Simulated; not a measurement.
Start from TiS3 (space group P2_1/m, No. 11; layered, stacked along the Cartesian z axis).

```
TiS3
1.0
    4.90313     0.00000     0.00000
    0.00000     3.37269     0.00000
   -1.08957     0.00000     8.61293
Ti S
2 6
Cartesian
  0.67974   2.52951   5.64269
  3.13382   0.84317   2.97024
  4.13932   2.52951   1.45378
 -0.32576   0.84317   7.15914
  0.67801   0.84317   3.86166
  3.13555   2.52951   4.75127
  1.72604   0.84317   7.10680
  2.08752   2.52951   1.50612
```

Cartesian axes are those of the cell as printed.

Perturbation: biaxial strain +2.42 %, plane normal [001], relaxed out of plane (Cartesian); in-plane vectors clamped, the third vector and the atoms free.

Levels (PAW): PBE-D3(BJ) (420 eV, no spin-orbit coupling); HSE06 (420 eV, scalar-relativistic without spin-orbit coupling).

The geometry is relaxed with PBE-D3(BJ).

* **PBE-D3(BJ) lowest conduction level above the VBM at special points**: B 0.34 eV; Γ 0.45 eV; Y₂ 0.62 eV

Problem. How does going to HSE06 change the lowest conduction level above the VBM at special points?

Solution. The lowest conduction level above the VBM at special points changes from B 0.34 eV; Γ 0.45 eV; Y₂ 0.62 eV to B 1.20 eV; Γ 1.28 eV; Y₂ 1.46 eV.

Single points use the geometry relaxed with PBE-D3(BJ). HSE06 gaps are upper bounds (no full band path). The levels and masses belong to the bands next to the band gap. No phonon test of stability was made. The final runs are not spin-polarised.
